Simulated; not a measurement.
Start of a relaxation of fcc Au (1 1 1) on alpha quartz (0 0 1) (film strained to the substrate, started from cuts of the bulks and a machine-learned relaxation; slabs Si9O16 and Au12, which can lie off the formulas), prepared with a machine-learned potential:…

```yaml
crystal:
  lattice:
    - [5.02113, 0.00000, -0.00727]
    - [-2.51056, 4.34842, 0.00193]
    - [-1.50321, 1.07665, 26.69416]
  atoms:
    - { symbol: Si, position: [0.00375, 0.50452, 0.03586] }
    - { symbol: Si, position: [0.54673, 0.48146, 0.17961] }
    - { symbol: Si, position: [0.51140, 0.99259, 0.10968] }
    - { symbol: O, position: [0.60932, 0.80141, 0.15105] }
    - { symbol: O, position: [0.79041, 0.19603, 0.07232] }
    - { symbol: O, position: [0.42806, 0.21315, 0.13952] }
    - { symbol: O, position: [0.20553, 0.75883, 0.07876] }
    - { symbol: Si, position: [0.03698, 0.42278, 0.24878] }
    - { symbol: Si, position: [0.58921, 0.43446, 0.38628] }
    - { symbol: Si, position: [0.52879, 0.92672, 0.31747] }
    - { symbol: O, position: [0.28816, 0.37058, 0.22191] }
    - { symbol: O, position: [0.64461, 0.75784, 0.36004] }
    - { symbol: O, position: [0.78655, 0.09651, 0.27483] }
    - { symbol: O, position: [0.86939, 0.54102, 0.20654] }
    - { symbol: O, position: [0.47263, 0.17516, 0.34443] }
    - { symbol: O, position: [0.20476, 0.67774, 0.29148] }
    - { symbol: Si, position: [0.08045, 0.37564, 0.45483] }
    - { symbol: Si, position: [0.70038, 0.39733, 0.59327] }
    - { symbol: Si, position: [0.57818, 0.86938, 0.52403] }
    - { symbol: O, position: [0.33200, 0.31850, 0.42915] }
    - { symbol: O, position: [0.70821, 0.69373, 0.56181] }
    - { symbol: O, position: [0.82541, 0.05060, 0.48015] }
    - { symbol: O, position: [0.91440, 0.49673, 0.41280] }
    - { symbol: O, position: [0.52786, 0.11035, 0.55429] }
    - { symbol: O, position: [0.24859, 0.62826, 0.49802] }
    - { symbol: Au, position: [0.57039, 0.30496, 0.67620] }
    - { symbol: Au, position: [0.24059, 0.63697, 0.68723] }
    - { symbol: Au, position: [0.91652, 0.97422, 0.69068] }
    - { symbol: Au, position: [0.94961, 0.29709, 0.77844] }
    - { symbol: Au, position: [0.61362, 0.62401, 0.77770] }
    - { symbol: Au, position: [0.28800, 0.96317, 0.77762] }
    - { symbol: Au, position: [0.30244, 0.27081, 0.87139] }
    - { symbol: Au, position: [0.97741, 0.60963, 0.87042] }
    - { symbol: Au, position: [0.64066, 0.93279, 0.87096] }
    - { symbol: Au, position: [0.64988, 0.22428, 0.95915] }
    - { symbol: Au, position: [0.31813, 0.54379, 0.96932] }
    - { symbol: Au, position: [0.97523, 0.87057, 0.96958] }
```

Calculation: PBE (plane waves to 420 eV, PAW). No spin–orbit coupling; the runs are not spin-polarised. Its k-point mesh 7×7×1, Fermi–Dirac width 0.05 eV.

Held fixed: cell quantities a, b, gamma; free forces relaxed under 0.04 eV/Å.

**Question.** What does it relax into, and how much energy is released?

**Answer.** The energy falls by 0.966 eV, and the end has space group P1.

```yaml
crystal:
  lattice:
    - [5.02032, 0.00018, -0.09019]
    - [-2.50994, 4.34828, 0.06603]
    - [-1.94414, 1.21543, 26.45294]
  atoms:
    - { symbol: Si, position: [0.02994, 0.56152, 0.03706] }
    - { symbol: Si, position: [0.59877, 0.54927, 0.18039] }
    - { symbol: Si, position: [0.53962, 0.05545, 0.11085] }
    - { symbol: O, position: [0.65822, 0.87537, 0.15279] }
    - { symbol: O, position: [0.80194, 0.25033, 0.07029] }
    - { symbol: O, position: [0.46765, 0.28627, 0.13880] }
    - { symbol: O, position: [0.22743, 0.80746, 0.08098] }
    - { symbol: Si, position: [0.09939, 0.48463, 0.25011] }
    - { symbol: Si, position: [0.67031, 0.48768, 0.38927] }
    - { symbol: Si, position: [0.59850, 0.98528, 0.31967] }
    - { symbol: O, position: [0.34905, 0.43396, 0.22370] }
    - { symbol: O, position: [0.72268, 0.81226, 0.36209] }
    - { symbol: O, position: [0.85242, 0.15891, 0.27688] }
    - { symbol: O, position: [0.92610, 0.60330, 0.20678] }
    - { symbol: O, position: [0.54417, 0.23063, 0.34682] }
    - { symbol: O, position: [0.27120, 0.73974, 0.29289] }
    - { symbol: Si, position: [0.17213, 0.42329, 0.45898] }
    - { symbol: Si, position: [0.73355, 0.41246, 0.60214] }
    - { symbol: Si, position: [0.67448, 0.91686, 0.52842] }
    - { symbol: O, position: [0.42095, 0.37043, 0.43268] }
    - { symbol: O, position: [0.78249, 0.72339, 0.56905] }
    - { symbol: O, position: [0.93129, 0.09617, 0.48623] }
    - { symbol: O, position: [0.99661, 0.53946, 0.41567] }
    - { symbol: O, position: [0.64044, 0.16628, 0.55814] }
    - { symbol: O, position: [0.34381, 0.68496, 0.50082] }
    - { symbol: Au, position: [0.41738, 0.18841, 0.67303] }
    - { symbol: Au, position: [0.11280, 0.53157, 0.67025] }
    - { symbol: Au, position: [0.76734, 0.85977, 0.68544] }
    - { symbol: Au, position: [0.79921, 0.17072, 0.77433] }
    - { symbol: Au, position: [0.45275, 0.49444, 0.77221] }
    - { symbol: Au, position: [0.14275, 0.83982, 0.77122] }
    - { symbol: Au, position: [0.15694, 0.14652, 0.86893] }
    - { symbol: Au, position: [0.83592, 0.48917, 0.86287] }
    - { symbol: Au, position: [0.49611, 0.80368, 0.86723] }
    - { symbol: Au, position: [0.54636, 0.12795, 0.95328] }
    - { symbol: Au, position: [0.22395, 0.44628, 0.96860] }
    - { symbol: Au, position: [0.86961, 0.78993, 0.96671] }
```
